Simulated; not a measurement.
(ZnS)3/(CdS)13 wurtzite (0001) superlattice on ZnS (ZnS held in this type, which need not be the stable form)

A (0001) superlattice of 3 layers of ZnS and 13 of CdS (both in the wurtzite type), in-plane lattice that of ZnS; the cell holds Zn3S16Cd13 (ZnS held in this type, which need not be the stable form).

Method: PBE (plane waves to 420 eV, PAW). No spin–orbit coupling; PBE gaps are too small against experiment. Its k-point mesh 9×9×1, Fermi–Dirac width 0.01 eV.

| Quantity | Value |
|---|---|
| period | 57.05 Å |
| in-plane lattice vector | 3.845 Å |
| strain of bulk CdS held on this lattice, in plane and along the normal | -8.37 %, then +7.21 % |
| PBE gap of the superlattice over the mesh and listed points off it | 0.43 eV |

```
CELL_PARAMETERS angstrom
      3.84492     0.00000     0.00000
     -1.92246     3.32980     0.00000
      0.00000     0.00000    57.05096
ATOMIC_POSITIONS crystal
  Zn 0.33333 0.66667 0.99972
  S  0.33333 0.66667 0.04066
  Zn 0.66667 0.33333 0.05505
  S  0.66667 0.33333 0.09598
  Zn 0.33333 0.66667 0.11025
  S  0.33333 0.66667 0.15098
  Cd 0.66667 0.33333 0.17103
  S  0.66667 0.33333 0.21499
  Cd 0.33333 0.66667 0.23518
  S  0.33333 0.66667 0.27916
  Cd 0.66667 0.33333 0.29936
  S  0.66667 0.33333 0.34334
  Cd 0.33333 0.66667 0.36353
  S  0.33333 0.66667 0.40752
  Cd 0.66667 0.33333 0.42771
  S  0.66667 0.33333 0.47170
  Cd 0.33333 0.66667 0.49189
  S  0.33333 0.66667 0.53587
  Cd 0.66667 0.33333 0.55606
  S  0.66667 0.33333 0.60005
  Cd 0.33333 0.66667 0.62023
  S  0.33333 0.66667 0.66422
  Cd 0.66667 0.33333 0.68440
  S  0.66667 0.33333 0.72838
  Cd 0.33333 0.66667 0.74857
  S  0.33333 0.66667 0.79255
  Cd 0.66667 0.33333 0.81274
  S  0.66667 0.33333 0.85672
  Cd 0.33333 0.66667 0.87690
  S  0.33333 0.66667 0.92088
  Cd 0.66667 0.33333 0.94109
  S  0.66667 0.33333 0.98532
```
